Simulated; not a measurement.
Consider this model of amorphous In$_{44}$W$_{2}$O$_{72}$. The frame is taken from the quench, at a set temperature of 300 K (mean kinetic temperature of the stretch 308 K), run with the CHGNet potential and a short-range wall. O atoms were pushed apart under 1.9 Å during the dynamics, to hinder bonds among them. The volume is set by the preparation, not predicted. It is a model cell: composition and starting density were chosen by hand, and all elements were melted together. The stretch lasted under a few ps.

```yaml
crystal:
  lattice:
    - [11.71169, 0.00000, 0.00000]
    - [0.00000, 11.71169, 0.00000]
    - [0.00000, 0.00000, 11.71169]
  atoms:
    - { symbol: In, position: [0.48094, 0.83226, 0.90028] }
    - { symbol: In, position: [0.28896, 0.50530, 0.54470] }
    - { symbol: In, position: [0.21025, 0.67307, 0.80039] }
    - { symbol: In, position: [0.35350, 0.63120, 0.06228] }
    - { symbol: In, position: [0.04111, 0.40451, 0.30386] }
    - { symbol: In, position: [0.72254, 0.34453, 0.28241] }
    - { symbol: In, position: [0.89500, 0.60984, 0.79177] }
    - { symbol: In, position: [0.50547, 0.17519, 0.75511] }
    - { symbol: In, position: [0.81520, 0.16111, 0.76000] }
    - { symbol: In, position: [0.36997, 0.02624, 0.48198] }
    - { symbol: In, position: [0.77567, 0.68071, 0.57408] }
    - { symbol: In, position: [0.97449, 0.88769, 0.68217] }
    - { symbol: In, position: [0.20325, 0.10513, 0.24893] }
    - { symbol: In, position: [0.89062, 0.88704, 0.95928] }
    - { symbol: In, position: [0.08221, 0.38178, 0.78898] }
    - { symbol: In, position: [0.35515, 0.12012, 0.98449] }
    - { symbol: In, position: [0.93770, 0.16261, 0.46330] }
    - { symbol: In, position: [0.04962, 0.59839, 0.05510] }
    - { symbol: In, position: [0.86814, 0.40917, 0.55082] }
    - { symbol: In, position: [0.16770, 0.89130, 0.01720] }
    - { symbol: In, position: [0.66120, 0.82406, 0.15255] }
    - { symbol: In, position: [0.39541, 0.44232, 0.80877] }
    - { symbol: In, position: [0.18756, 0.35814, 0.09208] }
    - { symbol: In, position: [0.50814, 0.62081, 0.34169] }
    - { symbol: In, position: [0.04850, 0.62800, 0.52107] }
    - { symbol: In, position: [0.65258, 0.08574, 0.97945] }
    - { symbol: In, position: [0.67709, 0.39872, 0.82081] }
    - { symbol: In, position: [0.90925, 0.07343, 0.17602] }
    - { symbol: In, position: [0.25016, 0.93600, 0.74677] }
    - { symbol: In, position: [0.46383, 0.73365, 0.61610] }
    - { symbol: In, position: [0.99035, 0.81797, 0.23332] }
    - { symbol: In, position: [0.53672, 0.09762, 0.24883] }
    - { symbol: In, position: [0.05330, 0.14466, 0.88827] }
    - { symbol: In, position: [0.50817, 0.33959, 0.05903] }
    - { symbol: In, position: [0.36544, 0.87726, 0.19944] }
    - { symbol: In, position: [0.10880, 0.94967, 0.44542] }
    - { symbol: In, position: [0.67402, 0.90674, 0.73961] }
    - { symbol: In, position: [0.64937, 0.18556, 0.52332] }
    - { symbol: In, position: [0.58654, 0.47598, 0.56958] }
    - { symbol: In, position: [0.22997, 0.21389, 0.61321] }
    - { symbol: In, position: [0.86568, 0.34628, 0.01720] }
    - { symbol: In, position: [0.66350, 0.88020, 0.42975] }
    - { symbol: In, position: [0.23016, 0.69987, 0.33877] }
    - { symbol: In, position: [0.64649, 0.55967, 0.03394] }
    - { symbol: W, position: [0.81897, 0.60345, 0.29045] }
    - { symbol: W, position: [0.40550, 0.30740, 0.36958] }
    - { symbol: O, position: [0.37208, 0.65646, 0.46986] }
    - { symbol: O, position: [0.87239, 0.57458, 0.45350] }
    - { symbol: O, position: [0.60981, 0.66214, 0.51626] }
    - { symbol: O, position: [0.75398, 0.51204, 0.67796] }
    - { symbol: O, position: [0.71118, 0.93069, 0.91848] }
    - { symbol: O, position: [0.52165, 0.95342, 0.12548] }
    - { symbol: O, position: [0.14045, 0.89949, 0.61803] }
    - { symbol: O, position: [0.33712, 0.26303, 0.08650] }
    - { symbol: O, position: [0.75935, 0.86457, 0.58699] }
    - { symbol: O, position: [0.21484, 0.03863, 0.88636] }
    - { symbol: O, position: [0.01930, 0.00538, 0.03192] }
    - { symbol: O, position: [0.83159, 0.19496, 0.31014] }
    - { symbol: O, position: [0.69767, 0.39140, 0.09099] }
    - { symbol: O, position: [0.97982, 0.63173, 0.23941] }
    - { symbol: O, position: [0.94655, 0.71260, 0.63040] }
    - { symbol: O, position: [0.82706, 0.89891, 0.15315] }
    - { symbol: O, position: [0.06922, 0.78028, 0.40176] }
    - { symbol: O, position: [0.65007, 0.07894, 0.67640] }
    - { symbol: O, position: [0.54569, 0.48286, 0.90314] }
    - { symbol: O, position: [0.00783, 0.42468, 0.09387] }
    - { symbol: O, position: [0.56542, 0.33180, 0.68470] }
    - { symbol: O, position: [0.80243, 0.51053, 0.90503] }
    - { symbol: O, position: [0.18436, 0.62059, 0.63486] }
    - { symbol: O, position: [0.54602, 0.28734, 0.27447] }
    - { symbol: O, position: [0.47943, 0.01662, 0.88021] }
    - { symbol: O, position: [0.67425, 0.22178, 0.86433] }
    - { symbol: O, position: [0.57581, 0.76929, 0.75743] }
    - { symbol: O, position: [0.87177, 0.44684, 0.26423] }
    - { symbol: O, position: [0.94179, 0.99843, 0.52067] }
    - { symbol: O, position: [0.20832, 0.53220, 0.12779] }
    - { symbol: O, position: [0.68864, 0.36166, 0.46734] }
    - { symbol: O, position: [0.00373, 0.32671, 0.46568] }
    - { symbol: O, position: [0.37527, 0.70074, 0.23420] }
    - { symbol: O, position: [0.81311, 0.75026, 0.35362] }
    - { symbol: O, position: [0.43298, 0.27419, 0.88410] }
    - { symbol: O, position: [0.55369, 0.17591, 0.08295] }
    - { symbol: O, position: [0.92471, 0.02353, 0.81279] }
    - { symbol: O, position: [0.29833, 0.32336, 0.49769] }
    - { symbol: O, position: [0.06871, 0.56223, 0.87750] }
    - { symbol: O, position: [0.80842, 0.16949, 0.05651] }
    - { symbol: O, position: [0.14870, 0.53919, 0.39039] }
    - { symbol: O, position: [0.29146, 0.35308, 0.28096] }
    - { symbol: O, position: [0.24286, 0.39891, 0.70170] }
    - { symbol: O, position: [0.07701, 0.20013, 0.70477] }
    - { symbol: O, position: [0.62970, 0.05145, 0.39800] }
    - { symbol: O, position: [0.48740, 0.51111, 0.13061] }
    - { symbol: O, position: [0.04443, 0.00092, 0.27028] }
    - { symbol: O, position: [0.17715, 0.80595, 0.18499] }
    - { symbol: O, position: [0.20364, 0.11132, 0.45944] }
    - { symbol: O, position: [0.43674, 0.54083, 0.65168] }
    - { symbol: O, position: [0.92299, 0.27985, 0.85983] }
    - { symbol: O, position: [0.30378, 0.55460, 0.89773] }
    - { symbol: O, position: [0.49181, 0.88740, 0.53400] }
    - { symbol: O, position: [0.97564, 0.48218, 0.67407] }
    - { symbol: O, position: [0.12464, 0.82865, 0.84097] }
    - { symbol: O, position: [0.15821, 0.28733, 0.92713] }
    - { symbol: O, position: [0.26963, 0.01275, 0.10922] }
    - { symbol: O, position: [0.56955, 0.79095, 0.30011] }
    - { symbol: O, position: [0.35161, 0.79019, 0.76393] }
    - { symbol: O, position: [0.28526, 0.91038, 0.36624] }
    - { symbol: O, position: [0.47827, 0.44748, 0.41210] }
    - { symbol: O, position: [0.82249, 0.22691, 0.60449] }
    - { symbol: O, position: [0.33282, 0.80136, 0.00958] }
    - { symbol: O, position: [0.87201, 0.78985, 0.81023] }
    - { symbol: O, position: [0.46361, 0.18912, 0.49052] }
    - { symbol: O, position: [0.09071, 0.24919, 0.21334] }
    - { symbol: O, position: [0.34353, 0.08375, 0.67615] }
    - { symbol: O, position: [0.99765, 0.77469, 0.05055] }
    - { symbol: O, position: [0.37534, 0.13714, 0.30864] }
    - { symbol: O, position: [0.57720, 0.73490, 0.01849] }
    - { symbol: O, position: [0.77405, 0.64648, 0.13687] }
    - { symbol: O, position: [0.67344, 0.53797, 0.31143] }
```

Computed with PBE, scalar-relativistic without spin-orbit coupling (plane waves to 420 eV, PAW). Sampling: the zone centre alone; Fermi-Dirac width 0.02 eV; no spin polarisation.

Task: What static pressure (without the ions' kinetic part) does the frame have on this sampling and cutoff?

Result: -0.04 GPa

Task: List the forces that the calculation returns.

Result: 
```
atom     Fx     Fy     Fz
----  -----  -----  -----
In1   -0.49  -0.24   0.23
In2   -0.21  -0.34   0.52
In3   -0.81  -0.17   0.35
In4    0.12  -1.94   0.55
In5    0.68  -0.12  -0.13
In6   -0.46  -0.25  -0.41
In7    1.68  -0.33  -0.04
In8   -0.34  -1.39  -0.13
In9    0.55  -0.77   1.29
In10   1.27  -0.66   0.57
In11   0.37   0.46  -0.23
In12  -0.44   0.27   0.52
In13  -0.43   0.93   0.45
In14   0.02   0.43  -0.15
In15  -0.07   0.48  -0.55
In16  -0.32  -0.08  -1.05
In17  -0.44  -0.09   0.16
In18   0.02   0.16   0.68
In19  -0.79  -0.14   0.84
In20  -1.15  -0.44  -0.83
In21   0.08  -0.32  -1.06
In22  -0.23  -1.03  -1.34
In23   0.00  -0.31  -0.71
In24  -0.23   0.45  -0.31
In25   0.06  -0.14  -0.40
In26   0.74  -0.54   0.24
In27   0.57   0.61  -0.87
In28  -0.82   1.30  -0.65
In29   0.23   0.71   0.38
In30  -0.70  -0.24   0.30
In31   0.52  -0.53  -0.52
In32   0.83  -0.01  -1.03
In33   0.87  -1.50  -0.20
In34  -0.82   1.45   0.31
In35  -0.16  -0.04  -0.49
In36  -0.01   0.02   0.82
In37   0.96   0.60  -0.55
In38  -0.13   0.32  -0.08
In39  -0.01   0.00   0.09
In40  -1.22   0.14   1.37
In41  -0.60  -0.03   0.45
In42  -1.14  -0.53   1.16
In43  -0.45   0.53  -0.22
In44   0.13   1.20   0.45
W45    1.00   1.55  -1.94
W46   -0.47   0.24   0.90
O47   -0.87  -0.04  -1.17
O48    0.15  -1.13   0.76
O49   -0.24  -0.90  -0.13
O50   -1.28   0.19  -1.09
O51    0.04   0.45   0.14
O52    0.33   0.12   1.32
O53   -0.20   0.10  -0.83
O54    0.36   0.07   0.38
O55   -0.23  -0.48  -0.45
O56    0.18   0.70   0.82
O57   -0.55   1.03  -0.37
O58    0.42  -0.62   0.32
O59    0.27  -0.43   0.28
O60   -1.10  -0.39   0.03
O61   -0.77   0.29   0.09
O62   -0.08   0.76   0.14
O63    0.31  -0.71   0.18
O64   -0.20   0.10   0.39
O65    0.47  -0.39   0.10
O66   -0.26  -0.12  -0.25
O67    0.42   0.30  -0.31
O68   -0.89  -0.95   1.23
O69    0.16   0.22  -0.72
O70   -0.44  -0.30   0.57
O71    0.34   0.77   0.31
O72    0.36   0.18  -0.82
O73    0.06  -0.52   0.28
O74   -0.66  -0.02   0.75
O75    0.57   0.12  -0.38
O76   -0.06   0.89  -0.33
O77    1.04  -0.50   0.16
O78    0.16   0.13  -0.56
O79    0.55  -0.86  -0.01
O80   -0.79   0.11  -0.20
O81   -0.30  -0.17  -0.23
O82   -0.53  -1.15   0.63
O83   -0.40   0.10  -0.68
O84    0.95   1.31  -1.30
O85   -0.96   0.35  -0.37
O86    0.73  -0.59   0.49
O87   -0.01  -0.34   0.84
O88    1.41  -0.08   0.60
O89    0.61  -0.73   0.15
O90    0.40   0.44   0.03
O91    0.36   0.08  -0.73
O92   -0.06   0.34  -0.40
O93   -0.15   0.10   0.82
O94   -0.12  -0.38   0.30
O95   -0.85  -0.53  -0.29
O96    0.53  -0.08   0.62
O97   -0.24   0.17  -0.09
O98   -0.04   1.34   1.14
O99    0.21   1.26  -0.49
O100   0.52  -0.29   0.02
O101   0.07  -0.24   0.32
O102  -0.39   0.10   0.19
O103   0.71   0.57   0.84
O104   0.71   0.48   0.53
O105   0.37  -0.19  -0.56
O106   0.30   0.16  -0.17
O107  -1.06  -0.69  -0.03
O108  -0.08   0.62  -2.01
O109   0.65   0.21  -0.07
O110  -0.77  -0.04   0.28
O111   0.93   0.74  -0.02
O112   0.42  -0.55   0.18
O113   0.58   0.26  -0.77
O114   0.39  -0.80  -0.19
O115  -0.51   0.35  -0.24
O116   0.15  -0.61   0.38
O117  -0.33   0.26   0.95
O118   0.50   0.36  -0.01
```
(forces in eV/Å)
